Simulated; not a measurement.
Smallest direct gap on the k points sampled of HfO2 (Pca2₁, No. 29, 12 atoms in the cell; start mp-685097; a measured phase of this formula has another space group) at several levels of theory

No measured value is used here.

| level (code) | value (eV) | cell (Å³/atom) |
|---|---|---|
| LDA | 4.54 | 10.73 |
| PBE | 4.59 | 11.41 |
| PBEsol | 4.56 | 11.02 |
| PBE-D3(BJ) | 4.61 | 11.22 |
| r²SCAN+rVV10 | 5.16 | 11.03 |
| HSE06+SOC | 6.37 | 11.02 |
| PBE0 | 7.13 | 11.02 |

At these levels the smallest gap is indirect and lower: LDA 4.33, PBE 4.37, PBEsol 4.34, PBE-D3(BJ) 4.40, r²SCAN+rVV10 4.94, HSE06+SOC 6.12, PBE0 6.92 eV. Computed values are for a static lattice. Levels without +SOC have no spin–orbit coupling; where heavier elements are present it shifts gaps, mostly down, and can invert bands.  Values are at the level's own equilibrium cell; HSE06+SOC at the PBEsol cell; PBE0 at the PBEsol cell. Cutoffs and k meshes differ between the levels. The program's density-functional and Hartree–Fock values are scalar-relativistic unless marked +SOC, with PAW data made under PBE.

A start named mp-… is a Materials Project structure, which need not be a measured phase.

The program is an electronic-structure code.
